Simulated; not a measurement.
Data:

```
SiC
1.0
    3.07753     0.00000     0.00000
   -1.53877     2.66522     0.00000
    0.00000     0.00000    15.10000
Si C
6 6
Direct
  0.00000   0.00000   0.99982
  0.00000   0.00000   0.49982
  0.66667   0.33333   0.83310
  0.33333   0.66667   0.33310
  0.66667   0.33333   0.16660
  0.33333   0.66667   0.66660
  0.00000   0.00000   0.87447
  0.00000   0.00000   0.37447
  0.66667   0.33333   0.70810
  0.33333   0.66667   0.20810
  0.66667   0.33333   0.04161
  0.33333   0.66667   0.54161
```

No spin polarisation.

All numbers come from PBEsol, PAW, 420 eV (scalar-relativistic without spin-orbit coupling). Γ-centred 10×10×2 mesh, Fermi–Dirac width 0.05 eV.

### Question
What is the computed width of the top valence band?

### Answer
2.28 eV.

### Question
What valence-band top at Γ (three highest levels, from the VBM) does the calculation give?

### Answer
0.00, 0.00, -0.04 eV.

Each relaxation kept the symmetry of its starting cell; stability was not tested.
